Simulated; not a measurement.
Start of a relaxation of hcp Re (1 0 0) on rutile TiO2 (1 0 1) (film strained to the substrate, started from cuts of the bulks and a machine-learned relaxation; slabs Ti12O20 and Re16, which can lie off the formulas), prepared with a machine-learned potential:…

```xyz
48
Lattice="5.5087 0.0000 -0.0353 0.0000 4.6435 -0.0132 -2.0085 -2.0093 24.0652" Properties=species:S:1:pos:R:3 pbc="T T T"
Ti     1.1172    -0.1188     0.8444
Ti     3.8784     2.3436     0.8349
Ti     2.7680    -0.0322     3.3251
Ti     0.0144     2.2358     3.3368
O     -0.0529     3.2140     1.5877
O      1.2477     0.9401     2.4847
O      2.6990     3.6436     1.5603
O      3.9992     1.2688     2.4663
Ti     4.3887    -0.0933     5.7882
Ti     1.6364     2.2927     5.7945
O      1.5664     3.2055     4.0725
O      2.8275     0.8816     5.0378
O      4.3186     3.6462     4.0489
O      0.0733     1.3259     5.0528
Ti     0.4381    -0.0128     8.3353
Ti     3.1912     2.2372     8.3185
O      3.1812     3.1892     6.5728
O      4.4180     0.8723     7.5298
O      0.4261     3.6693     6.5921
O      1.6642     1.3475     7.5465
Ti     2.0899    -0.0808    10.7952
Ti    -0.6566     2.3210    10.8007
O      4.7793     3.2205     9.0639
O      0.5495     0.9020    10.0612
O      2.0227     3.6504     9.0848
O      3.3033     1.3315    10.0398
Ti     3.8359     0.0231    13.2638
Ti     1.0562     2.1604    13.2830
O      0.8459     3.3051    11.6722
O      2.2498     0.9247    12.5212
O      3.6010    -1.0659    11.6400
O     -0.5250     1.3162    12.5346
Re     3.0676     0.9337    15.6089
Re     0.3267     0.8744    15.5715
Re     1.7640    -1.3472    15.6521
Re    -0.9705    -1.3701    15.6410
Re     1.7521     1.5207    17.8143
Re    -0.9766     1.5234    17.8162
Re     0.4030    -0.8516    18.0061
Re     3.1706    -0.8756    17.9626
Re     0.4434     0.8221    20.1099
Re     3.2005     0.8140    20.0638
Re    -0.9456    -1.4652    20.3998
Re     1.8197    -1.4552    20.3804
Re    -0.8975     1.3380    22.3471
Re     1.8685     1.3459    22.3198
Re     3.2350    -0.9029    22.7026
Re     0.4739    -0.8948    22.7135
```

These are PBE (plane waves to 420 eV, PAW) values and carry that method's errors. Scalar-relativistic, without spin–orbit coupling; the runs are not spin-polarised. Its k-point mesh 5×6×1, Fermi–Dirac width 0.05 eV.

Held fixed: cell quantities a, b, gamma; free forces relaxed under 0.04 eV/Å.

What does it relax into, and how much energy is released?

The energy falls by 1.599 eV, and the end has space group P1.

```xyz
48
Lattice="5.5057 0.0002 -0.1856 0.0008 4.6434 0.0279 -2.6646 -1.7967 23.9555" Properties=species:S:1:pos:R:3 pbc="T T T"
Ti     0.5918    -0.0983     0.8443
Ti     3.3997     2.4928     0.7404
Ti     2.3646     0.0401     3.2500
Ti    -0.4053     2.2463     3.3492
O     -0.5415     3.3141     1.6282
O      0.8591     1.0207     2.3658
O      2.1963     3.7020     1.4368
O      3.6177     1.3129     2.2522
Ti     4.0673    -0.0710     5.6347
Ti     1.3158     2.3640     5.7324
O      1.1637     3.2717     3.9911
O      2.4944     0.9420     4.8869
O      3.9080     3.6791     3.9135
O     -0.2575     1.3649     5.0059
Ti     0.2061     0.0292     8.2597
Ti     2.9601     2.2366     8.1927
O      2.8774     3.2303     6.4716
O      4.1443     0.9000     7.3600
O      0.1284     3.7010     6.5599
O      1.3949     1.3714     7.4481
Ti     1.9124    -0.0833    10.6440
Ti    -0.8199     2.3573    10.7595
O      4.5294     3.2365     8.9129
O      0.3654     0.9211    10.0079
O      1.7773     3.6586     9.0334
O      3.1092     1.3298     9.9296
Ti     3.6774     0.0558    13.0528
Ti     0.8694     2.0995    13.1849
O      0.6600     3.2830    11.6702
O      2.0731     0.8947    12.4861
O      3.4171    -1.0601    11.5263
O     -0.6981     1.2873    12.4743
Re     2.7339     1.0659    15.5820
Re    -0.0294     0.9955    15.6514
Re     1.4004    -1.2534    15.5123
Re    -1.3503    -1.3086    15.5735
Re     1.4327     1.7920    17.7350
Re    -1.3006     1.7924    17.8533
Re     0.0689    -0.5456    17.7871
Re     2.8442    -0.5520    17.6667
Re     0.1640     0.9980    20.1449
Re     2.8979     0.9979    20.0246
Re    -1.2490    -1.3010    20.1849
Re     1.5254    -1.3073    20.0627
Re    -1.1364     1.7240    22.2970
Re     1.6280     1.7956    22.2252
Re     2.9438    -0.5446    22.2776
Re     0.1938    -0.5988    22.3416
```
